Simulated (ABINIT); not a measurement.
```
BN
1.0
    2.49148     0.00000     0.00000
   -1.24574     2.15768     0.00000
    0.00000     0.00000    33.31341
B N
2 2
Cartesian
  1.24574   0.71923  14.99999
  0.00000   1.43846  18.31341
  0.00000   1.43846  14.99999
  1.24574   0.71923  18.31341
```

Method: PBE, norm-conserving pseudopotentials (PseudoDojo nc-sr-05 PBE standard) (plane waves; ABINIT).

The set-up and first iterations of an ABINIT log for a (001) slab of BN (cut from a parent of space group no. 194; 4 atoms in the cell):

```
 Symmetries : space group P-3 m 1 (#164); Bravais hP (primitive hexag.)

 -outvars: echo values of preprocessed input variables --------
            acell      1.0000000000E+00  1.0000000000E+00  1.0000000000E+00 Bohr
           diemac      2.00000000E+01
             ecut      4.20000000E+01 Hartree
           enunit           2
              ixc     -101130
         kptrlatt        5    0    0      0    5    0      0    0    1
          kptrlen      2.35410744E+01
            natom           4
            nband          13
            ngfft          30      30     375
             nkpt           5
            nstep          50
             nsym          12
           ntypat           2
           occopt           3
            rprim      4.7082148744E+00 -6.8000000000E-09  0.0000000000E+00
                      -2.3541074313E+00  4.0774336911E+00  0.0000000000E+00
                       0.0000000000E+00  0.0000000000E+00  6.2953211729E+01
   [... lines left out ...]
           tsmear      3.67493254E-04 Hartree
            typat      1  1  2  2
             xred      6.6666666667E-01  3.3333333333E-01  4.5026900000E-01
                       3.3333333333E-01  6.6666666667E-01  5.4973100000E-01
                       3.3333333333E-01  6.6666666667E-01  4.5026900000E-01
                       6.6666666667E-01  3.3333333333E-01  5.4973100000E-01
            znucl        5.00000    7.00000

== DATASET  1 ==================================================================

 Real(R)+Recip(G) space primitive vectors, cartesian coordinates (Bohr,Bohr^-1):
 R(1)=  4.7082149 -0.0000000  0.0000000  G(1)=  0.2123947  0.1226262  0.0000000
 R(2)= -2.3541074  4.0774337  0.0000000  G(2)=  0.0000000  0.2452523  0.0000000
 R(3)=  0.0000000  0.0000000 62.9532117  G(3)=  0.0000000  0.0000000  0.0158848
 Unit cell volume ucvol=  1.2085401E+03 bohr^3
 Angles (23,13,12)=  9.00000000E+01  9.00000000E+01  1.20000000E+02 degrees

 getcut: wavevector=  0.0000  0.0000  0.0000  ngfft=  30  30 375
         ecut(hartree)=     42.000   => boxcut(ratio)=   2.03640

12 -101130 1 -1 1534                          pspcod,pspxc,lmax,lloc,mmax
     nproj     2     2

12 -101130 1 -1 1058                          pspcod,pspxc,lmax,lloc,mmax
     nproj     2     2

   2.75143250E+02                                ecore*ucvol(ha*bohr**3)

_setup2: Arith. and geom. avg. npw (full set) are   15711.960   15711.921
--- !BeginCycle
solver: {iscf: 7, nstep: 50, nline: 4, wfoptalg: 0, }
tolerances: {tolvrs: 1.00E-08, }
...

     iter   Etot(hartree)      deltaE(h)  residm     vres2
 ETOT  1  -26.612871801364    -2.661E+01 1.187E-01 1.784E+03
 ETOT  2  -26.754024892302    -1.412E-01 1.324E-02 1.266E+03
 ETOT  3  -26.808968465542    -5.494E-02 3.261E-03 1.523E+03
 ETOT  4  -26.810929469693    -1.961E-03 1.112E-03 1.198E+03
 ETOT  5  -26.813749335184    -2.820E-03 1.716E-04 8.937E+02
```

How does the run end?

The run ended unconverged after 50 iterations. It gives no final result for the task that was set. The log goes on:

```
   [... 41 lines left out ...]
 ETOT 47  -26.814749953952    -6.332E-09 1.458E-06 1.447E-01
 ETOT 48  -26.814749953442     5.101E-10 6.519E-07 1.260E-01
 ETOT 49  -26.814749938728     1.471E-08 7.987E-07 1.497E-01
 ETOT 50  -26.814749930428     8.301E-09 4.446E-07 1.420E-01

 Cartesian components of stress tensor (hartree/bohr^3)
  sigma(1 1)= -5.93817046E-05  sigma(3 2)=  0.00000000E+00
  sigma(2 2)= -5.93817046E-05  sigma(3 1)=  0.00000000E+00
  sigma(3 3)= -1.01678405E-05  sigma(2 1)=  0.00000000E+00
 scprqt:  WARNING -
  nstep=   50 was not enough SCF cycles to converge;
  potential residual=  1.420E-01 exceeds tolvrs=  1.000E-08

 ----iterations are completed or convergence reached----

 reduced coordinates (array xred) for    4 atoms
       0.666666666667      0.333333333333      0.450269000000
       0.333333333333      0.666666666667      0.549731000000
       0.333333333333      0.666666666667      0.450269000000
       0.666666666667      0.333333333333      0.549731000000
 cartesian forces (eV/Angstrom) at end:
    1      0.00000000000000    -0.00000000000000    -0.03021749965237
    2     -0.00000000000000     0.00000000000000     0.03021749965237
    3     -0.00000000000000    -0.00000000000000    -0.06895733341944
    4      0.00000000000000     0.00000000000000     0.06895733341944
 frms,max,avg= 3.0736003E-02 6.8957333E-02   0.000E+00  0.000E+00  0.000E+00 e/A
 length scales=  1.000000000000  1.000000000000  1.000000000000 bohr
   [... lines left out ...]
 Fermi (or HOMO) energy (hartree) =  -0.09942   Average Vxc (hartree)=  -0.08387
 Fermi (or HOMO) energy (eV) =  -2.70544   Average Vxc (eV)=  -2.28225
   [... lines left out ...]
internal            : -2.68147499304276E+01
'-kT*entropy'       :  2.50878584706553E-16
total_energy        : -2.68147499304276E+01
total_energy_eV     : -7.29666453466773E+02
band_energy         : -6.60376883921492E+00
...

-Cartesian components of stress tensor (GPa)         [Pressure=  1.2644E+00 GPa]
- sigma(1 1)= -1.74706977E+00  sigma(3 2)=  0.00000000E+00
- sigma(2 2)= -1.74706977E+00  sigma(3 1)=  0.00000000E+00
- sigma(3 3)= -2.99148144E-01  sigma(2 1)=  0.00000000E+00

 Calculation completed.
```

The starting cell has typed, rounded lattice constants, without a prior relaxation at this level. The slab is cut from that crystal, and its faces are unrelaxed. Its lattice was rescaled by up to half a per cent.

The run was DFT, PBE, plane waves, norm-conserving pseudopotentials (PseudoDojo nc-sr-05 PBE standard). Main settings of its input:

| key | value |
|---|---|
| pseudos | [B.upf, N.upf] |
| ecut | 84 Ry |
| occopt | 3 |
| tsmear | 0.01 eV |
| ngkpt | 5 5 1 |
| nshiftk | 1 |
| shiftk | 0 0 0 |
| potentials | PseudoDojo nc-sr-05 PBE standard |
| nband | 13 |
| kptopt | 1 |
| nstep | 50 |
| tolvrs | 1e-08 |
